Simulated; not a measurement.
The parent structure is CsPbBr3 in the cubic perovskite structure (space group Pm-3m, No. 221; a = 5.8721 Å).

One thing is altered: every lattice vector is shortened by 4.86 %, atoms relaxed at fixed cell.

Levels (PAW): PBEsol (420 eV, without spin-orbit coupling); r2SCAN (500 eV, no spin-orbit coupling); HSE06 (420 eV, no spin-orbit coupling).

One geometry, relaxed with PBEsol, under each level:

```csv
level,band gap,lowest conduction level above the VBM at special points,pressure
PBEsol,0.68 eV,R 0.68 eV; M 1.42 eV; Γ 2.00 eV; X 2.05 eV,45.9 kbar
r2SCAN,1.09 eV,R 1.09 eV; M 1.80 eV; Γ 2.56 eV; X 2.42 eV,59.4 kbar
HSE06,1.25 eV,R 1.25 eV; M 2.00 eV; Γ 2.72 eV,–
```

Single points use the geometry relaxed with PBEsol. Their cutoffs differ, which shifts pressures a little. The hybrid gap comes from the SCF mesh plus the semilocal run's edge points and a few special points and is an upper bound. Spin-orbit coupling, missing from the scalar runs, can matter with Pb. The cells carry an imposed strain or load. No phonon test of stability was made. Many cubic perovskites are stable only at high temperature; tilts and polar distortions were not tested. This is not the structure that CsPbBr3 has at room temperature and ambient pressure.
